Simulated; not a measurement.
A computed series for BiOF: response to strain

Start from a hypothetical fluorite-derived form of BiOF (space group P4/nmm, No. 129; a = 3.970 Å, c = 5.744 Å), with O and F each in flat layers between four Bi neighbours. The known BiOF has the same space group but the PbFCl-type structure. Axes: x, y, z lie along a, b, c of the conventional cell.

Strains are applied to the cell and any free atomic positions relax; under biaxial strain the out-of-plane vector relaxes too.

Levels (PAW): PBEsol (420 eV, without spin-orbit coupling); HSE06 (420 eV, spin-orbit coupling left out).

Band gaps by level, all at the geometries relaxed with PBEsol:

```json
[
 {"case": "base", "PBEsol": "2.55 eV", "HSE06": "3.84 eV"},
 {"case": "biaxial strain −4.74 %, plane normal [001], relaxed out of plane", "PBEsol": "2.72 eV", "HSE06": "3.88 eV"},
 {"case": "biaxial strain −1.74 %, plane normal [001], relaxed out of plane", "PBEsol": "2.73 eV", "HSE06": "4.02 eV"},
 {"case": "biaxial strain +2.68 %, plane normal [001], relaxed out of plane", "PBEsol": "2.30 eV", "HSE06": "3.57 eV"},
 {"case": "uniaxial strain ε_zz = +0.80 %", "PBEsol": "2.59 eV", "HSE06": "3.88 eV"}
]
```

Single points use the geometry relaxed with PBEsol. The hybrid gap comes from the SCF mesh plus the semilocal run's edge points and a few special points and is an upper bound. With Bi present, leaving out spin-orbit coupling can change the band edges. Whether these cells are dynamically stable was not tested. The base started in Pmn2_1 and relaxed to P4/nmm at this level.
